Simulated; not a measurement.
Worked calculations on one periodic cell of amorphous Ta16O42Zr: Ta16O42Zr, 59 atoms, volume 903.3 Å³, made by a melt-quench on the CHGNet potential and relaxed with DFT. O atoms were pushed apart under 1.9 Å during the dynamics, to hinder bonds among them. It is a model cell: composition and starting density were chosen by hand, and all elements were melted together. Cycles of charging were run to anneal it. Method: PBE, scalar-relativistic without spin-orbit coupling (plane waves to 420 eV, PAW). Sampling: a 2×2×2 Γ-centred mesh; Fermi-Dirac width 0.02 eV; no spin polarisation. Its volume was relaxed, its shape was held as a cube, and it stands at a mean pressure of 1.4 GPa with stress components up to 3.8 GPa; the relaxation ran on the zone centre alone. Its density went from a set 7.30 to 6.72 g/cm³. The cell is small and was quenched far faster than a real film, so it is one sample of the glass.

Problem. Count formal charges (Ta +5, O -2, Zr +4). What does the count lead one to expect at the Fermi level, and what does the calculation give?

Solution. 16 × (+5) + 42 × (-2) + 1 × (+4) = 0. The charges balance, so the anion-derived valence states can be full and a gap can open. On this mesh the highest filled and lowest empty level lie 3.19 eV apart, the PBE gap of this cell, with a localised state at one edge or both.

Four energies for an added electron at PBE on the zone centre alone (charged cells in a uniform background, spin-polarised): neutral at the neutral geometry -186991.164 eV; charged at the neutral geometry -186982.097 eV; charged and relaxed -186982.176 eV; neutral at the charged geometry -186991.069 eV.

Problem. Find the two relaxation energies and their sum, the reorganisation energy.

Solution. On charging: -186982.097 − (-186982.176) = 0.079 eV. On discharging: -186991.069 − (-186991.164) = 0.095 eV. The sum is 0.174 eV. The carrier's level spreads over 17 of the 59 atoms' worth, so it counts as partly localised, most on one Ta atom with neighbours O 1.87 Å, O 1.97 Å, O 1.97 Å, O 2.03 Å, O 2.04 Å, O 2.08 Å (neutral geometry). The values are uncorrected: the image energy of a point charge in this cell, 2.84 × 14.40 / (2 × 9.7) = 2.1 eV before screening, is screened by electrons alone at the fixed geometry and by ions too after relaxing, and the carrier can be spread before it relaxes, so the energy on charging can be off by up to that value times 1/ε∞, some tenths of an eV. The energy on discharging compares two neutral cells and holds no image energy itself. PBE's self-interaction favours spread-out carriers, so a hybrid can localise more.

Four energies for a hole at PBE on the zone centre alone (charged cells in a uniform background, spin-polarised): neutral at the neutral geometry -186991.164 eV; charged at the neutral geometry -186996.669 eV; charged and relaxed -186997.090 eV; neutral at the charged geometry -186990.390 eV.

Problem. Find the two relaxation energies and their sum, the reorganisation energy.

Solution. On charging: -186996.669 − (-186997.090) = 0.421 eV. On discharging: -186990.390 − (-186991.164) = 0.774 eV. The sum is 1.195 eV. The carrier's level spreads over 3 of the 59 atoms' worth, so it counts as localised, most on one O atom with neighbours Ta 1.92 Å, Ta 1.95 Å (neutral geometry). The values are uncorrected: the image energy of a point charge in this cell, 2.84 × 14.40 / (2 × 9.7) = 2.1 eV before screening, is screened by electrons alone at the fixed geometry and by ions too after relaxing, and the carrier can be spread before it relaxes, so the energy on charging can be off by up to that value times 1/ε∞, some tenths of an eV. The energy on discharging compares two neutral cells and holds no image energy itself. PBE's self-interaction favours spread-out carriers, so a hybrid can localise more.
